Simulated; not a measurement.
Substrate model: beta-cristobalite SiO2(100) with geminal silanols, 2x2 cell, lowest Si atoms H-capped and held; cell 10.3 x 10.3 Å; in-plane lattice constant set by hand; about 5 Å thick over the host's atoms, 20 atoms held. Computed with PBE-D3(BJ) (plane waves to 420 eV, PAW). Sampling: 1x1x1 k points. The slab states were run without spin polarisation. No spin-orbit coupling. No Hubbard U. A thicker slab, a larger cell or a denser mesh can move such energies by a tenth of an eV or more. All energies are electronic energies at 0 K, without vibrations. Each state was relaxed from one prepared geometry.

One WF6 a cell is brought to beta-cristobalite SiO2(100) with geminal silanols. Relaxed result near the molecule:

```
atom   x (Å)  y (Å)   z (Å)
-----  -----  -----  ------
O(40)  1.524  5.155   6.559
H(41)  1.481  4.377   7.137
O(44)  4.038  0.752   6.749
O(48)  6.672  5.161   6.580
H(49)  6.556  4.431   7.209
O(50)  4.116  5.864   6.815
H(51)  3.171  5.659   6.610
W(a0)  4.033  3.036   9.725
F(a1)  2.708  3.092   8.419
F(a2)  5.357  3.001  11.022
F(a3)  5.351  3.113   8.409
F(a4)  2.724  2.977  11.035
F(a5)  4.049  1.188   9.688
F(a6)  4.019  4.883   9.827
```

**Question.** What is the adsorption energy against the free WF6 and the slab before, and how much of it is dispersion?

**Answer.** -0.35 eV (negative: bound); the D3 term gives -0.26 eV of it. Its closest contacts to the rest of the cell: F(a3)...H(49) 2.15 Å, F(a1)...H(41) 2.19 Å, F(a5)...O(44) 2.97 Å.

The cristobalite slab is an idealised model of a hydroxylated silica surface, not a relaxed bulk phase.
